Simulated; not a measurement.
## Step by step: formation energy of Zr2ZnN (P6₃/mmc) from the elements

Subject: the formation energy of Zr2ZnN (P6₃/mmc) from the elements. Reaction: Zn (hcp) + 2 Zr (hcp) + 1/2 N2 (gas) → Zr2ZnN (P6₃/mmc). Negative: the products are lower in energy. The value is per atom of the solid.

Zr2ZnN (P6₃/mmc), 8 atoms in the cell; this is a structure built by hand that this text hasn't matched to a measured one. Conventional cell: a = 3.287 Å, b = 3.287 Å, c = 14.080 Å, α = 90.00°, β = 90.00°, γ = 120.00°.

Method: PAW, neutral cells at 0 K with nuclei at rest, on structures from PBE. The program runs with its default PAW set. A dispersion term (D3(BJ), or D4 for r2SCAN) was computed beside these levels and is taken off wherever the name lacks it.

Total energies of the cells in eV, at zero smearing width. They compare only within one column; the weights balance every element.

| cell | atoms | weight | PBE |
|---|---|---|---|
| Zr2ZnN (P6₃/mmc) | 8 | +1 | -24149.18067 |
| Zn (hcp) | 2 | −1 | -6638.06094 |
| Zr (hcp) | 2 | −2 | -8367.67060 |
| N2 (gas) | 2 | −1 | -768.02626 |

PBE: (-24149.18067) − (-6638.06094) − 2 × (-8367.67060) − (-768.02626) = -7.752 eV; dividing by 8 atoms gives -0.97 eV/atom.

What follows from the PBE value: A formula unit of Zr2ZnN has 4 atoms, so it forms with -0.9690 × 4 = -3.876 eV, or -374.0 kJ/mol at 96.485 kJ/mol per eV.
